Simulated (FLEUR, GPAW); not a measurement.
A GPAW input for a self-consistent single point of CoAl (P1, 2 atoms in the cell) (DFT PBEsol, plane waves, GPAW PAW datasets PBEsol (made by gpaw-setup)):

```python
from ase import Atoms
from ase.units import GPa
from gpaw import GPAW, PW

atoms = Atoms(['Al', 'Co'],
              cell=[[2.860000, 0.000000, 0.000000],
                    [0.000000, 2.860000, 0.000000],
                    [0.000000, 0.000000, 2.860000]],
              scaled_positions=[[0.499132, 0.501521, 0.490224],
                                [0.000868, -0.001521, 0.009776]],
              pbc=True)

calc = GPAW(mode=PW(800),
            xc='PBEsol',
            kpts={'size': (8, 8, 8), 'gamma': True},
            occupations={'name': 'methfessel-paxton', 'width': 0.136, 'order': 0},
            nbands=-6,
            convergence={'density': 1e-05, 'energy': 1e-05},
            symmetry={'symmorphic': False, 'tolerance': 0.0005},
            maxiter=150,
            txt='-')

atoms.calc = calc

energy = atoms.get_potential_energy()
print('Energy (eV):', round(energy, 6))
forces = atoms.get_forces()
print('Forces (eV/Ang):')
print(forces.round(5))
stress = atoms.get_stress()
print('Stress (GPa, Voigt):', (stress / GPa).round(4))
```

Q: Write the same calculation as an input for FLEUR.

A: One input that does it (others would too):

Input of the input generator:

```
CoAl
&input film=f /
5.4046167164 0.0000000000 0.0000000000
0.0000000000 5.4046167164 0.0000000000
0.0000000000 0.0000000000 5.4046167164
1.0
1.0 1.0 1.0

2
13 0.4991320000 0.5015210000 0.4902240000
27 0.0008680000 -0.0015210000 0.0097760000

&comp jspins=1 /
&exco xctyp='PBEs' /
&kpt div1=8 div2=8 div3=8 gamma=t /
&end /
```

```xml
<?xml version="1.0" encoding="UTF-8" standalone="no"?>
<fleurInput fleurInputVersion="0.39">
   <comment>
      CoAl                                                                                                
   </comment>
   <calculationSetup>
      <cutoffs Kmax="4.0" Gmax="16.0" GmaxXC="16.0" numbands="0"/>
      <scfLoop itmax="60" minDistance="0.00001" maxIterBroyd="15" imix="Anderson" alpha="0.05" precondParam="0.0" spinf="2.0"/>
      <coreElectrons ctail="T" frcor="F" kcrel="0" coretail_lmax="0"/>
      <xcFunctional name="PBEs" relativisticCorrections="F"/>
      <magnetism jspins="1"/>
      <soc l_soc="F" theta="0.0" phi="0.0" spav="F"/>
      <expertModes spex="0" secvar="F"/>
      <geometryOptimization l_f="T" forcealpha="1.0" forcemix="BFGS" epsdisp="0.00001" epsforce="0.00001"/>
      <ldaU l_linMix="F" mixParam="0.05" spinf="1.0"/>
   </calculationSetup>
   <cell>
      <bzIntegration valenceElectrons="18.0" mode="gauss" fermiSmearingEnergy="0.00499791">
         <kPointListSelection listName="default-1"/>
         <!-- k-points included here -->
         <xi:include xmlns:xi="http://www.w3.org/2001/XInclude" href="kpts.xml"> </xi:include>
      </bzIntegration>
      <!-- symmetry operations included here -->
      <xi:include xmlns:xi="http://www.w3.org/2001/XInclude" href="sym.xml"> </xi:include>
      <bulkLattice scale="1.0">
         <bravaisMatrix>
            <row-1>    5.4046167163999996     0.0000000000000000     0.0000000000000000</row-1>
            <row-2>    0.0000000000000000     5.4046167163999996     0.0000000000000000</row-2>
            <row-3>    0.0000000000000000     0.0000000000000000     5.4046167163999996</row-3>
         </bravaisMatrix>
      </bulkLattice>
   </cell>
   <atomSpecies>
      <species name="Aluminum (Al)" element="Al" atomicNumber="13">
         <mtSphere radius="1.69" gridPoints="585" logIncrement="0.019"/>
         <atomicCutoffs lmax="6" lnonsphr="4"/>
         <electronConfig flipSpins="F">
            <coreConfig>(1s1/2) (2s1/2) (2p1/2) (2p3/2)</coreConfig>
            <valenceConfig>(3s1/2) (3p1/2) (3p3/2)</valenceConfig>
            <stateOccupation state="(3p1/2)" spinUp="0.1666666666667" spinDown="0.1666666666667"/>
            <stateOccupation state="(3p3/2)" spinUp="0.3333333333333" spinDown="0.3333333333333"/>
         </electronConfig>
         <energyParameters s="3" p="3" d="3" f="4"/>
      </species>
      <species name="Cobalt (Co)" element="Co" atomicNumber="27">
         <mtSphere radius="2.52" gridPoints="869" logIncrement="0.014"/>
         <atomicCutoffs lmax="10" lnonsphr="8"/>
         <electronConfig flipSpins="F">
            <coreConfig>(1s1/2) (2s1/2) (2p1/2) (2p3/2) (3s1/2)</coreConfig>
            <valenceConfig>(3p1/2) (3p3/2) (4s1/2) (3d3/2) (3d5/2)</valenceConfig>
            <stateOccupation state="(3d3/2)" spinUp="1.4" spinDown="1.4"/>
            <stateOccupation state="(3d5/2)" spinUp="2.1" spinDown="2.1"/>
         </electronConfig>
         <energyParameters s="4" p="4" d="3" f="4"/>
         <lo type="SCLO" l="1" n="3" eDeriv="0"/>
      </species>
   </atomSpecies>
   <atomGroups>
      <atomGroup species="Aluminum (Al)">
         <relPos label="                   1">.4991320000 -.4984790000 .4902240000</relPos>
         <force calculate="T" relaxXYZ="TTT"/>
      </atomGroup>
      <atomGroup species="Cobalt (Co)">
         <relPos label="                   2">.0008680000 -.0015210000 .0097760000</relPos>
         <force calculate="T" relaxXYZ="TTT"/>
      </atomGroup>
   </atomGroups>
   <output dos="F" band="F" slice="F">
      <checks vchk="F" cdinf="F"/>
      <bandDOS minEnergy="-.5*Htr" maxEnergy="0.5*Htr" sigma="0.015" storeEVData="T"/>
      <vacuumDOS vacdos="F" integ="F" star="F" nstars="0" locx1="0.0" locy1="0.0" locx2="0.0" locy2="0.0" nstm="0" tworkf="0.0"/>
      <unfoldingBand unfoldBand="F" supercellX="1" supercellY="1" supercellZ="1"/>
      <plotting iplot="0" polar="F">
         <plot TwoD="T" vec1="  1.0  0.0  0.0" vec2="  0.0  1.0  0.0" vec3="  0.0  0.0  1.0" zero="  0.0  0.0  0.0" file="plot"/>
      </plotting>
      <chargeDensitySlicing numkpt="0" minEigenval="0.0" maxEigenval="0.0" nnne="0" pallst="F"/>
      <specialOutput eonly="F"/>
      <magneticCircularDichroism mcd="F" energyLo="-10.0" energyUp="0.0"/>
   </output>
  <!-- We include the file relax.xml here to enable relaxations (see documentation) -->
  <xi:include xmlns:xi="http://www.w3.org/2001/XInclude" href="relax.xml"> <xi:fallback/> </xi:include>
</fleurInput>
```

Basis, cutoffs, solver keys and any potentials are the target program's own. This input uses DFT, PBEsol, all-electron FLAPW (FLEUR), scalar-relativistic valence.

The starting cell has typed, rounded lattice constants, without a prior relaxation at this level. Its atoms were displaced at random from the sites of space group no. 221.
